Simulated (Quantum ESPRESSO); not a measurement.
## Quantum ESPRESSO run on LiGa₃ (I4/mmm, 4 atoms in the cell): self-consistent single point

Computed with PBEsol, PseudoDojo standard norm-conserving (PBESOL) pseudopotentials (plane waves; Quantum ESPRESSO 7.5).

The input file:

```fortran
&control
  calculation = 'scf'
  outdir = './tmp/'
  pseudo_dir = './'
  verbosity = 'high'
  tprnfor = .true.
  tstress = .true.
/
&system
  ibrav = 7
  A = 3.978400000
  C = 8.144220000
  nat = 4
  ntyp = 2
  ecutwfc = 80
  occupations = 'smearing'
  smearing = 'fd'
  degauss = 0.0036749
/
&electrons
  conv_thr = 1e-10
/
ATOMIC_SPECIES
Li     6.9400  Li.upf
Ga    69.7230  Ga.upf
ATOMIC_POSITIONS crystal
Li    0.000000000    0.000000000    0.000000000
Ga   -0.500000000    0.250000000    0.750000000
Ga   -0.500000000    0.750000000    0.250000000
Ga    0.000000000    0.500000000    0.500000000
K_POINTS automatic
8 8 8  0 0 0
```

The program printed (abridged):

```
     G-vector sticks info
     --------------------
     sticks:   dense  smooth     PW     G-vecs:    dense   smooth      PW
     Sum        1641    1641    511                42095    42095    7401

     bravais-lattice index     =            7
     lattice parameter (alat)  =       7.5181  a.u.
     unit-cell volume          =     434.9436 (a.u.)^3
     number of atoms/cell      =            4
     number of atomic types    =            2
     number of electrons       =        42.00
     number of Kohn-Sham states=           25
     kinetic-energy cutoff     =      80.0000  Ry
     charge density cutoff     =     320.0000  Ry
     scf convergence threshold =      1.0E-10
     mixing beta               =       0.7000
     number of iterations used =            8  plain     mixing
     Exchange-correlation= PBESOL
                           (   1   4  10   8   0   0   0)

     crystal axes: (cart. coord. in units of alat)
               a(1) = (   0.500000  -0.500000   1.023555 )
               a(2) = (   0.500000   0.500000   1.023555 )
               a(3) = (  -0.500000  -0.500000   1.023555 )

     reciprocal axes: (cart. coord. in units 2 pi/alat)
               b(1) = (  1.000000 -1.000000  0.000000 )
               b(2) = (  0.000000  1.000000  0.488494 )
               b(3) = ( -1.000000  0.000000  0.488494 )

     ./Li.upf
     Pseudo is Norm-conserving, Zval =  3.0
     Using radial grid of 1944 points,  4 beta functions with:

     ./Ga.upf
     Pseudo is Norm-conserving + core correction, Zval = 13.0
     Using radial grid of 1902 points,  6 beta functions with:

     atomic species   valence    mass     pseudopotential
     Li                3.00     6.94000     Li( 1.00)
     Ga               13.00    69.72300     Ga( 1.00)

     16 Sym. Ops., with inversion, found

     point group D_4h(4/mmm)
     there are 10 classes
   Cartesian axes

     site n.     atom                  positions (alat units)
         1        Li     tau(   1) = (   0.0000000   0.0000000   0.0000000  )
         2        Ga     tau(   2) = (  -0.5000000   0.0000000   0.5117773  )
         3        Ga     tau(   3) = (   0.0000000   0.5000000   0.5117773  )
         4        Ga     tau(   4) = (   0.0000000   0.0000000   1.0235547  )

   Crystallographic axes

     site n.     atom                  positions (cryst. coord.)
         1        Li     tau(   1) = (  0.0000000  0.0000000  0.0000000  )
         2        Ga     tau(   2) = ( -0.5000000  0.2500000  0.7500000  )
         3        Ga     tau(   3) = ( -0.5000000  0.7500000  0.2500000  )
         4        Ga     tau(   4) = (  0.0000000  0.5000000  0.5000000  )

     number of k points=    59  Fermi-Dirac smearing, width (Ry)=  0.0037
                       cart. coord. in units 2pi/alat
        k(    1) = (   0.0000000   0.0000000   0.0000000), wk =   0.0039062
        k(    2) = (  -0.1250000   0.0000000   0.0610617), wk =   0.0312500
        k(    3) = (  -0.2500000   0.0000000   0.1221234), wk =   0.0312500
   [... 56 lines left out ...]

     Dense  grid:    42095 G-vectors     FFT dimensions: (  54,  54,  54)

     Initial potential from superposition of free atoms

     starting charge      41.9879, renormalised to      42.0000

     Self-consistent Calculation

     iteration #  1     ecut=    80.00 Ry     beta= 0.70
     Davidson diagonalization with overlap

---- Real-time Memory Report at c_bands before calling an iterative solver
           184 MiB given to the printing process from OS
           160 MiB allocation reported by mallinfo(arena+hblkhd)
------------------
     ethr =  1.00E-02,  avg # of iterations =  3.7

     Threshold (ethr) on eigenvalues was too large:
     Diagonalizing with lowered threshold

     Davidson diagonalization with overlap

---- Real-time Memory Report at c_bands before calling an iterative solver
           193 MiB given to the printing process from OS
           162 MiB allocation reported by mallinfo(arena+hblkhd)
------------------
     ethr =  8.15E-05,  avg # of iterations =  5.5

     total energy              =    -472.46274246 Ry
     estimated scf accuracy    <       0.03838689 Ry

     iteration #  2     ecut=    80.00 Ry     beta= 0.70
     Davidson diagonalization with overlap

---- Real-time Memory Report at c_bands before calling an iterative solver
           204 MiB given to the printing process from OS
           169 MiB allocation reported by mallinfo(arena+hblkhd)
------------------
     ethr =  9.14E-05,  avg # of iterations =  2.0

     total energy              =    -472.47310264 Ry
     estimated scf accuracy    <       0.00322306 Ry

     iteration #  3     ecut=    80.00 Ry     beta= 0.70
     Davidson diagonalization with overlap

---- Real-time Memory Report at c_bands before calling an iterative solver
           206 MiB given to the printing process from OS
           170 MiB allocation reported by mallinfo(arena+hblkhd)
------------------
     ethr =  7.67E-06,  avg # of iterations =  2.3

     total energy              =    -472.47344615 Ry
     estimated scf accuracy    <       0.00015530 Ry

   [... 5 blocks of this kind left out ...]

     iteration #  9     ecut=    80.00 Ry     beta= 0.70
     Davidson diagonalization with overlap

---- Real-time Memory Report at c_bands before calling an iterative solver
           213 MiB given to the printing process from OS
           178 MiB allocation reported by mallinfo(arena+hblkhd)
------------------
     ethr =  7.21E-13,  avg # of iterations =  3.3

     total energy              =    -472.47349840 Ry
     estimated scf accuracy    <          2.1E-10 Ry

     iteration # 10     ecut=    80.00 Ry     beta= 0.70
     Davidson diagonalization with overlap

---- Real-time Memory Report at c_bands before calling an iterative solver
           216 MiB given to the printing process from OS
           179 MiB allocation reported by mallinfo(arena+hblkhd)
------------------
     ethr =  5.01E-13,  avg # of iterations =  2.0

     End of self-consistent calculation

          k = 0.0000 0.0000 0.0000 (  5253 PWs)   bands (ev):

   -35.5228  -4.8859  -4.8037  -4.7857  -4.6946  -4.6946  -4.6889  -4.6889
    -4.6183  -4.5562  -4.5263  -4.5082  -4.4585  -4.4394  -4.4394  -4.3499
    -0.6778   7.9088   8.5883   9.8317  10.1929  10.1929  11.4941  11.4941
    12.3334

     occupation numbers
     1.0000   1.0000   1.0000   1.0000   1.0000   1.0000   1.0000   1.0000
     1.0000   1.0000   1.0000   1.0000   1.0000   1.0000   1.0000   1.0000
     1.0000   1.0000   1.0000   0.9997   0.7369   0.7369   0.0000   0.0000
     0.0000

          k =-0.1250 0.0000 0.0611 (  5253 PWs)   bands (ev):

   -35.5228  -4.8684  -4.7994  -4.7699  -4.7244  -4.7157  -4.6628  -4.6622
    -4.6148  -4.5553  -4.5243  -4.5107  -4.4658  -4.4537  -4.4419  -4.3677
    -0.5065   7.1935   8.1393   9.2006  10.1574  10.6069  11.1195  11.8894
    13.6588

     occupation numbers
     1.0000   1.0000   1.0000   1.0000   1.0000   1.0000   1.0000   1.0000
     1.0000   1.0000   1.0000   1.0000   1.0000   1.0000   1.0000   1.0000
     1.0000   1.0000   1.0000   1.0000   0.8507   0.0007   0.0000   0.0000
     0.0000

   [... 57 blocks of this kind left out ...]

     the Fermi energy is    10.2444 ev

!    total energy              =    -472.47349840 Ry
     estimated scf accuracy    <          3.5E-12 Ry
     smearing contrib. (-TS)   =      -0.00064396 Ry
     internal energy E=F+TS    =    -472.47285444 Ry

     The total energy is F=E-TS. E is the sum of the following terms:
     one-electron contribution =    -184.46203453 Ry
     hartree contribution      =     129.07190081 Ry
     xc contribution           =    -127.56722673 Ry
     ewald contribution        =    -289.51549399 Ry

     convergence has been achieved in  10 iterations

     Forces acting on atoms (cartesian axes, Ry/au):

     atom    1 type  1   force =    -0.00000000    0.00000000    0.00000000
   [... zero for the other atoms too ...]

     Total force =     0.000000     Total SCF correction =     0.000000

          total   stress  (Ry/bohr**3)                   (kbar)     P=       -2.03
  -0.00002149   0.00000000   0.00000000           -3.16        0.00        0.00
  -0.00000000  -0.00002149   0.00000000           -0.00       -3.16        0.00
   0.00000000   0.00000000   0.00000159            0.00        0.00        0.23

   JOB DONE.
```

The run converged in 10 iterations.

The starting cell comes from a database of computed structures (which also holds hypothetical and non-ambient phases and stackings), without a prior relaxation at this level.

Cost on one core of a shared machine: roughly 2 min.
